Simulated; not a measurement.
## Sensitivity of a calculation on a (110) slab of MoSi2 (cut from a parent of space group no. 139; 18 atoms in the cell) to its settings

```yaml
crystal:
  lattice:
    - [4.53963, 0.00000, 0.00000]
    - [0.00000, 7.85000, 0.00000]
    - [0.00000, 0.00000, 14.53960]
  atoms:
    - { symbol: Si, position: [0.23978, 0.83078, 0.33887] }
    - { symbol: Si, position: [0.74620, 0.66651, 0.34479] }
    - { symbol: Si, position: [0.74661, 0.34139, 0.34550] }
    - { symbol: Si, position: [0.26553, 0.16694, 0.34380] }
    - { symbol: Si, position: [0.73744, 0.83370, 0.49963] }
    - { symbol: Si, position: [0.26930, 0.66888, 0.49656] }
    - { symbol: Si, position: [0.23610, 0.33458, 0.50046] }
    - { symbol: Si, position: [0.74076, 0.15984, 0.50305] }
    - { symbol: Si, position: [0.25007, 0.83697, 0.66058] }
    - { symbol: Si, position: [0.74478, 0.66989, 0.65800] }
    - { symbol: Si, position: [0.75887, 0.33343, 0.65455] }
    - { symbol: Si, position: [0.25181, 0.16481, 0.65571] }
    - { symbol: Mo, position: [0.75605, 0.99983, 0.34920] }
    - { symbol: Mo, position: [0.24656, 0.49610, 0.34014] }
    - { symbol: Mo, position: [0.23334, 0.99321, 0.49852] }
    - { symbol: Mo, position: [0.75190, 0.49344, 0.49797] }
    - { symbol: Mo, position: [0.75992, 0.00658, 0.65843] }
    - { symbol: Mo, position: [0.26498, 0.50312, 0.65425] }
```

Base run A: LDA (PW92), PAW files made with PBE, self-consistent single point.

Its settings: basis.ecutwfc = 420 eV; kpoints.mp_grid.grid = 5 3 1; hamiltonian.xc = lda; hamiltonian.pseudopotentials = {kind: paw} (the program's default PAW files); scf.occupations.method = gaussian; scf.occupations.width = 0.2 eV; efield.axis = 3; efield.dipole_correction = true.

The starting cell has typed, rounded lattice constants, without a prior relaxation at this level. The slab is cut from that crystal, and its faces are unrelaxed. Its atoms were displaced at random. Spin polarisation is off. In the base run, forces exceed 1 eV/Å.

ΔF is the free energy per atom less that of run A. A dash stands where there is no value to compare (another energy zero or no entropy term, no result, no spin, no clean gap, or a mesh too coarse for one). Absolute energies have different zeros for different potentials, functionals, Hubbard and dispersion terms and are not compared across them.

```csv
run,change,ΔF (meV/atom),largest force (eV/Å)
A,base,0.00,2.210
B,scf.occupations.width: 0.2 eV → 0.1 eV,3.2,2.236
C,scf.convergence.dr2_threshold: default (1e-07 eV) → 0.1 eV,0.64,2.226
D,vacuum of 8 angstrom (first run: 10 Å); efield.axis: 3 → default; efield.dipole_correction: true → default,0.47,2.208
E,hamiltonian.xc: lda → revpbe; hamiltonian.dispersion: default → d3bjatm [revPBE-D3BJ-ATM],–,2.025
F,kpoints.mp_grid.shift: default → 0.5 0 0,0.37,2.173
G,scf.mixing.preconditioner: default (the program chose LDOS) → kerker; scf.mixing.q_tf: default → 1.5,0.00,2.210
H,basis.precision: default → f64,0.00,2.210
I,scf.mixing.algorithm: default (the program chose MSR1) → msr1; scf.mixing.ndim: default → 2,0.00,2.210
```

Run B against A: The free energy goes up by 3.2 meV/atom and the largest force goes from 2.210 to 2.236 eV/Å.

Run F against A: The free energy hardly moves (within 1 meV/atom) and the largest force goes from 2.210 to 2.173 eV/Å.

Run C against A: The free energy is nearly the same (within 1 meV/atom) and the largest force goes from 2.210 to 2.226 eV/Å.

Keys are those of the program.
